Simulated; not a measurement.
We consider TiAu (Pm-3m, No. 221; start mp-11259), described by r²SCAN (PAW).

Settings: plane-wave cutoff 500 eV, 16×16×16 k mesh, Fermi–Dirac smearing 0.1 eV, spin-polarised start, scalar-relativistic PAW data made under PBE.

Cell (relaxed at this level):

```cif
data_AuTi
_chemical_formula_sum 'Ti1 Au1'
_space_group_name_H-M_alt 'P 1'
_space_group_IT_number 1
_cell_length_a 3.25791
_cell_length_b 3.25791
_cell_length_c 3.25791
_cell_angle_alpha 90.000
_cell_angle_beta 90.000
_cell_angle_gamma 90.000
loop_
_space_group_symop_operation_xyz
  'x, y, z'
loop_
_atom_site_label
_atom_site_type_symbol
_atom_site_fract_x
_atom_site_fract_y
_atom_site_fract_z
_atom_site_occupancy
Ti1 Ti 0.50000 0.50000 0.50000 1
Au1 Au 0.00000 0.00000 0.00000 1
```

Give the computed magnetic moment (largest site, within a sphere).


magnetic moment (largest site, within a sphere): 0.90 μB

The run finds no gap.

Note: the magnetic order was assumed, not searched for or taken from measurement; the relaxation could not lower the start's symmetry, so the cell can be a saddle point above a distorted one.

Moments are spin moments.

Spin–orbit coupling is not included; it can shift volumes and moduli of such heavy elements.

It cost roughly 2.9 core-minutes of CPU time.

A start named mp-… is a Materials Project structure, which can be a computed phase never made.
